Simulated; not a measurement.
Si (diamond structure), cut as truncated octahedron centred on an atom, 927 atoms under the ending, 3.31 nm across, dimers on {100} faces, H-ended. Cell contents Si927H300; atoms relaxed. Basis: localised support functions (accuracy medium) on a full density matrix. k-points: zone centre alone; occupations: fixed; spin polarisation not allowed. Scalar-relativistic, no spin-orbit coupling.

### Question
Give the electronic structure (gap or metallic character, levels against vacuum) at the level PBE, support functions at accuracy medium on the grid of 420 eV.

### Answer

| Item | Value |
|---|---|
| electronic character | not metallic |
| Kohn-Sham HOMO-LUMO gap | 1.32 eV |
| depth of the highest filled level under the vacuum level | 5.01 eV |
| depth of the lowest empty level under the vacuum level | 3.69 eV |
| weight of the highest filled level on the ending and the atoms that carry it | 0.10 |
| weight of the lowest empty level on the ending and the atoms that carry it | 0.11 |
| change of bonding against the cut | none |
| number of neighbours within 2.835 Å (ending not counted) | 2 for 12 atoms, 3 for 276 atoms, 4 for 639 atoms |
| mean Si-Si distance (least to greatest) | 2.365 Å (2.334 to 2.411) |
